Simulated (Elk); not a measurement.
Worked example: self-consistent single point of BN (R3m, 2 atoms in the cell) in Elk.

Method: PBE, all-electron FP-LAPW, Elk's shipped species files, LAPW+lo basis (Elk).

```
BN
1.0
    0.00000     1.79846     1.79846
    1.79846     0.00000     1.79846
    1.79846     1.79846     0.00000
B N
1 1
Cartesian
  0.02887   0.02887   0.02887
  0.89923   0.89923   0.89923
```

Reference input (self-consistent single point, DFT, PBE, all-electron FP-LAPW, Elk's shipped species files, LAPW+lo basis): xctype = 20; rgkmax = 7.5; stype = 3; swidth = 0.000734986 Ha; ngridk = 5 5 5; gmaxvr = 16 1/bohr; nxoapwlo = 1. This run's input differs from it in these lines:

```diff
@@ -20,2 +20,8 @@
   0.000734986
+
+epspot
+  3.7e-16
+
+epsengy
+  3.7e-14
```

Output (repeated stretches shortened):

```
│ Self-consistent loop started │
│ Loop number : 1 │
 total energy                :     -82.2238157542
│ Loop number : 2 │
 total energy                :     -82.1867839834
RMS change in Kohn-Sham potential (target) :    6.508840321     (  0.3700000000E-15)
Absolute change in total energy (target)   :   0.3703177073E-01 (  0.3700000000E-13)
│ Loop number : 3 │
 total energy                :     -81.5698936646
RMS change in Kohn-Sham potential (target) :    4.980390159     (  0.3700000000E-15)
Absolute change in total energy (target)   :   0.6261482615     (  0.3700000000E-13)
│ Loop number : 4 │
   [... lines left out ...]
Absolute change in total energy (target)   :   0.1571009989E-08 (  0.3700000000E-13)
│ Loop number : 198 │
 total energy                :     -79.7263356108
RMS change in Kohn-Sham potential (target) :   0.6335764994E-08 (  0.3700000000E-15)
Absolute change in total energy (target)   :   0.2259227472E-08 (  0.3700000000E-13)
│ Loop number : 199 │
 total energy                :     -79.7263356125
RMS change in Kohn-Sham potential (target) :   0.4835477099E-08 (  0.3700000000E-15)
Absolute change in total energy (target)   :   0.1103202862E-08 (  0.3700000000E-13)
│ Loop number : 200 │
Reached self-consistent loops maximum

Energies :
 Fermi                       :     0.397253316136
 total energy                :     -79.7263356141

Density of states at Fermi energy :   0.1360660288E-06
 (states/Hartree/unit cell)

Estimated indirect band gap :   0.1717859923
 from k-point      1 to k-point     13
Estimated direct band gap   :   0.3084853891
 at k-point      1

Charges :
 core                        :    4.000000000
 valence                     :    8.000000000
 interstitial                :    3.304935385
 muffin-tins (core leakage)
  species :    1 (B)
   atom    1                 :    3.195125105     (  0.1079270110E-02)
  species :    2 (N)
   atom    1                 :    5.499939509     (  0.1248240088E-04)
 total in muffin-tins        :    8.695064615
 total calculated charge     :    11.99560403
 total charge                :    12.00000000
 error                       :   0.4395969884E-02

│ Self-consistent loop stopped │
```

The run ended unconverged after 200 iterations. 

The starting cell has typed, rounded lattice constants, without a prior relaxation at this level. Its lattice was rescaled by up to half a per cent. One atom was moved a little off its site on purpose. Values depend on the basis (sphere radii, cutoffs, local orbitals), which need not be converged.

Cost on one core of a shared machine: roughly 4 min.
